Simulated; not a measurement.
**KNbO3 under a change: biaxial strain −3.04 %, plane normal [001], relaxed out of plane**

Consider KNbO₃ (space group P4mm, No. 99; a = 3.9753 Å, c = 4.1075 Å). Axes: x, y, z lie along a, b, c of the conventional cell.

It is then changed as follows: compressive biaxial strain of 3.04 % in the plane normal to [001], as in epitaxy on a mismatched substrate; the out-of-plane cell vector and the atoms relax.

Level of theory: r2SCAN, scalar-relativistic without spin-orbit coupling. Settings: 8×8×8 k-points, 0.05 eV Fermi–Dirac smearing.

```json
[
 {"quantity": "volume per atom", "base": "12.98 Å³", "changed": "13.21 Å³", "shift": "+0.23 Å³"},
 {"quantity": "space group", "base": "P4mm (No. 99)", "changed": "P4mm (No. 99)", "shift": "–"},
 {"quantity": "shortest interatomic distance", "base": "1.845 Å", "changed": "1.804 Å", "shift": "-0.0416 Å"},
 {"quantity": "energy relative to the base (free energy F)", "base": "0 meV/atom", "changed": "+25 meV/atom", "shift": "+25 meV/atom"},
 {"quantity": "pressure (mean of the normal stresses, compression positive)", "base": "0.00 GPa", "changed": "5.03 GPa", "shift": "+5.03 GPa"},
 {"quantity": "band gap", "base": "2.00 eV", "changed": "2.17 eV", "shift": "+0.17 eV"},
 {"quantity": "gap character", "base": "indirect, A → Γ", "changed": "indirect, A → Γ", "shift": "–"},
 {"quantity": "smallest direct gap", "base": "2.90 eV", "changed": "3.10 eV", "shift": "+0.20 eV"},
 {"quantity": "width of the top valence band", "base": "1.43 eV", "changed": "1.85 eV", "shift": "+0.42 eV"},
 {"quantity": "out-of-plane strain", "base": "–", "changed": "+8.23 %", "shift": "–"},
 {"quantity": "ratio −ε⊥/ε∥", "base": "–", "changed": "2.71", "shift": "–"},
 {"quantity": "mean in-plane stress (compression positive)", "base": "–", "changed": "+7.5 GPa", "shift": "–"}
]
```

No phonon test of stability was made. This is not the structure that KNbO3 has at room temperature and ambient pressure.
